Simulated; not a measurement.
Response to strain in BaTe

Consider BaTe in the rock salt structure (space group Fm-3m, No. 225; a = 6.941 Å). Axes: x, y, z lie along the cube axes.

Strains are applied to the cell and any free atomic positions relax; under biaxial strain the out-of-plane vector relaxes too.

All numbers come from Kohn–Sham DFT with the PBEsol functional, run with PAW and 420 eV plane waves, no spin-orbit coupling.

Notes on the quantities. in-plane stress: mean in-plane stress (compression positive).

| variant | band gap | electron mass | ratio −ε⊥/ε∥ | in-plane stress |
|---|---|---|---|---|
| base | 1.46 eV | 1.3 mₑ along k, 0.26 mₑ across (at X) | – | – |
| biaxial strain −2.50 %, plane normal [111], relaxed out of plane | 1.34 eV | – | 1.04 | +1.2 GPa |
| biaxial strain −2.08 %, plane normal [111], relaxed out of plane | 1.36 eV | 1.3 mₑ along k, 0.25 mₑ across (at X) | 1.04 | +1.0 GPa |
| biaxial strain −1.25 %, plane normal [111], relaxed out of plane | 1.40 eV | 1.3 mₑ along k, 0.26 mₑ across (at X) | 1.05 | +0.6 GPa |
| biaxial strain −0.42 %, plane normal [111], relaxed out of plane | 1.44 eV | 1.3 mₑ along k, 0.26 mₑ across (at X) | – | +0.2 GPa |
| biaxial strain +0.42 %, plane normal [111], relaxed out of plane | 1.45 eV | 1.3 mₑ along k, 0.26 mₑ across (at X) | – | -0.2 GPa |
| biaxial strain +0.83 %, plane normal [111], relaxed out of plane | 1.44 eV | 1.3 mₑ along k, 0.26 mₑ across (at X) | 1.06 | -0.4 GPa |
| biaxial strain +1.25 %, plane normal [111], relaxed out of plane | 1.43 eV | 1.3 mₑ along k, 0.26 mₑ across (at X) | 1.07 | -0.6 GPa |
| biaxial strain +1.67 %, plane normal [111], relaxed out of plane | 1.42 eV | 1.3 mₑ along k, 0.26 mₑ across (at X) | 1.07 | -0.7 GPa |
| biaxial strain +2.50 %, plane normal [111], relaxed out of plane | 1.39 eV | – | 1.08 | -1.1 GPa |

With Te present, leaving out spin-orbit coupling can change the band edges. Masses are band curvatures over ±0.01 Å⁻¹ around the edge. Along k means along the line from Γ to the band edge. Stability against distortions was not tested.
